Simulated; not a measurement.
Al (fcc), {110} plane, cut in the gap of 1.43 Å, slip along <001>. One fault in a tilted cell, atoms relaxed along the normal alone, height held. The relaxation kept the symmetry of its start, so a lower minimum of less symmetry isn't excluded. Γ-centred 10×14×3 mesh, Fermi-Dirac smearing of 0.1 eV. On the geometry relaxed with PBE (plane waves, PAW), PBE's highest fault energy of the shifts 1/6, 1/3, 1/2 and 2/3 is 0.98 J/m². Scalar-relativistic, no spin-orbit coupling.

Problem. What does r2SCAN give on the same geometry, and which way does PBE differ? What does the single point cost against one with a GGA (PBEsol)?

Solution. 0.89 J/m²: PBE lies above it by 10 %. The others differ from it by -11 % (LDA), +10 % (PBEsol). A single point costs under twice PBEsol's. r2SCAN is a yardstick, not the exact value, and runs at PBE's lattice, where the bulk stands at -3.2 GPa in LDA, -1.5 GPa in PBEsol, -3.0 GPa in r2SCAN.
